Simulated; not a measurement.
Structures of equal composition on the (111) surface of silicon: C on one of 1 surface atoms, Cl on every dangling bond; C on one of 1 atoms under the surface, Cl on every dangling bond. The slabs share one bottom face, and each structure is named by its start. With one atom a layer in the cell, C replaces a whole layer, stretched to silicon's in-plane lattice constant. These are constructed structures in small cells; real faces may alloy, dewet or reconstruct in larger ones, and not all known structures of the face are among them. Slabs of about 12 Å, Fermi-Dirac smearing of 0.025 eV. Bottom of the slabs: built like the top, H on every dangling bond, free. Relaxed from the named starts with such symmetry as they have, on meshes of like density; energies extrapolated to zero smearing; no spin polarisation, no spin-orbit coupling, no U.

All values below come from PBE (plane waves to 420 eV, PAW).

**Question.** Rank these by energy per 1x1 cell (lowest first), as PBE gives it.

**Answer.** C on one of 1 atoms under the surface, Cl on every dangling bond (0.000 eV, no gap on the mesh), C on one of 1 surface atoms, Cl on every dangling bond (1.441 eV, a narrow gap of 0.04 eV by band count)
